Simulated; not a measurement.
# YN, response to strain

Take YN in the rock salt structure (space group Fm-3m, No. 225) as the base.

```yaml
crystal:
  lattice:
    - [0.00000, 2.40990, 2.40990]
    - [2.40990, 0.00000, 2.40990]
    - [2.40990, 2.40990, 0.00000]
  atoms:
    - { symbol: Y, position: [0.00000, 0.00000, 0.00000] }
    - { symbol: N, position: [0.50000, 0.50000, 0.50000] }
```

Cartesian axes are those of the cell as printed.

Strains are applied to the cell and any free atomic positions relax.

Level of theory: plane-wave PAW DFT at the LDA level (unnamed code 420 eV), without spin-orbit coupling.

Candidates:
(a) uniaxial strain ε_zz = +0.50 %
(b) uniaxial strain ε_zz = +2.00 %
(c) uniaxial strain ε_zz = +1.00 %

Notes on the quantities. energy relative to the base: free energy F.

### Question
Order them by energy relative to the base, highest first.

### Answer
(b) uniaxial strain ε_zz = +2.00 % (+6.1 meV/atom), (c) uniaxial strain ε_zz = +1.00 % (+1.6 meV/atom), (a) uniaxial strain ε_zz = +0.50 % (+0.4 meV/atom)

Stability against distortions was not tested. The final runs are not spin-polarised.
